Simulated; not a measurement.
Start from Zn in the hcp (Mg type) structure (space group P6_3/mmc, No. 194; a = 2.618 Å, c = 4.843 Å; relaxed with 0.1 eV Fermi-Dirac smearing on a 25×25×12 k-mesh, as used for all runs here). This cell is not converged in mesh and smearing: 0.05 eV on a 20×20×10 mesh gives a = 2.647 Å, c = 4.679 Å, a shift in a close to the smaller strains below, so the pressures are rough. Axes: x lies along a and z along c of the hexagonal cell.

All numbers come from plane-wave PAW DFT at the r2SCAN level (unnamed code 500 eV), no spin-orbit coupling.

Strains are applied to the cell and any free atomic positions relax; under biaxial strain the out-of-plane vector relaxes too.

One change was made to it. Results:

| quantity | base | after |
|---|---|---|
| pressure (mean of the normal stresses, compression positive) | 0.0 GPa | -1.6 GPa |
| shortest interatomic distance | 2.618 Å | 2.653 Å |

What was done to the base?
A) isotropic strain +2.99 %
B) biaxial strain +1.33 %, plane normal [001], relaxed out of plane
C) tensor shear ε_xy = −2.02 %
D) strain tensor (xx, yy, zz, yz, xz, xy) = (+2.57, −1.25, +1.13, +1.60, −1.52, +0.10) %

B, biaxial strain +1.33 %, plane normal [001], relaxed out of plane. For comparison, the shortest interatomic distance in the other runs: isotropic strain +2.99 % gives 2.696 Å; strain tensor (xx, yy, zz, yz, xz, xy) = (+2.57, −1.25, +1.13, +1.60, −1.52, +0.10) % gives 2.609 Å; tensor shear ε_xy = −2.02 % gives 2.572 Å.

Stability against distortions was not tested.
